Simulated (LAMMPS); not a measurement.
LAMMPS 22 Jul 2025, classical MD, Tersoff (SiO.tersoff): SiO2, 3000 atoms.

```json
{
 "task": "MD, nve",
 "potential": "Tersoff, SiO.tersoff",
 "copies_of_the_repeat_unit": "5×5×5",
 "shape (slab and sphere leave vacuum in the box)": "bulk",
 "steps": "2000",
 "timestep": "1 fs",
 "thermo": "50",
 "newton": "on (default)",
 "atom_modify sort (bins of 2 Å where set)": "1000 (default)",
 "comm_style": "brick (default)",
 "box": "36.5 × 36.5 × 36.5 Å",
 "start": "generated ideal β-cristobalite lattice, warmed in an untimed run"
}
```

All runs start from one configuration, warmed at this fixed volume for 1000 steps under a thermostat at 600 K. The run at a skin of 2 Å has a mean temperature of 615 K and a mean pressure of -0.2 GPa.

One run each, on a shared machine, so no times are given.

With neigh_modify every 1 delay 0 check yes, skins of 0.1, 0.3, 0.5, 1, 1.5, 2, 3 Å were run. Further schedules:
- skin 1 Å, every 100 delay 0 check no
- skin 2 Å, every 10 delay 0 check yes
- skin 0.3 Å, every 1 delay 10 check yes
- skin 0.3 Å, every 20 delay 0 check no
- skin 2 Å, every 20 delay 0 check no
- skin 1 Å, every 20 delay 0 check no
- skin 2 Å, every 1 delay 10 check yes

A schedule rebuilds too seldom if it shows a dangerous build, rebuilds less often than the check at every step does at that skin, or fails.

Problem. Name the settings that rebuild less often than the motion of the atoms asks.

Solution. With the check at every step the rebuilds are 762 at 0.1 Å, 294 at 0.3 Å, 175 at 0.5 Å, 80 at 1 Å, 47 at 1.5 Å, 26 at 2 Å, 6 at 3 Å. Too seldom: skin 2 Å, every 10 delay 0 check yes (narrowly, 24 rebuilds against 26); skin 1 Å, every 100 delay 0 check no; skin 0.3 Å, every 1 delay 10 check yes; skin 0.3 Å, every 20 delay 0 check no.

```tsv
setting	rebuilds	dangerous builds	list entries an atom	change of the total energy (meV/atom)
skin 0.1 Å, every 1 delay 0 check yes	762	—	6.61	−0.0079
skin 0.3 Å, every 1 delay 0 check yes	294	—	6.85	−0.0079
skin 0.5 Å, every 1 delay 0 check yes	175	—	7.95	−0.0079
skin 1 Å, every 1 delay 0 check yes	80	—	10.5	−0.0079
skin 1.5 Å, every 1 delay 0 check yes	47	—	18.0	−0.0079
skin 2 Å, every 1 delay 0 check yes	26	—	23.1	−0.0079
skin 3 Å, every 1 delay 0 check yes	6	—	53.3	−0.0079
skin 1 Å, every 100 delay 0 check no	20	not counted	10.5	−0.0079
skin 2 Å, every 10 delay 0 check yes	24	0	23.2	−0.0079
skin 0.3 Å, every 1 delay 10 check yes	200	200	6.85	−0.0079
skin 0.3 Å, every 20 delay 0 check no	100	not counted	6.85	−0.0079
skin 2 Å, every 20 delay 0 check no	100	not counted	23.2	−0.0079
skin 1 Å, every 20 delay 0 check no	100	not counted	10.5	−0.0079
skin 2 Å, every 1 delay 10 check yes	26	0	23.1	−0.0079
```

Where the energy changes as in the checked runs, the late rebuilds cost nothing that shows in this run. List entries are as LAMMPS prints them (Ave neighs/atom).
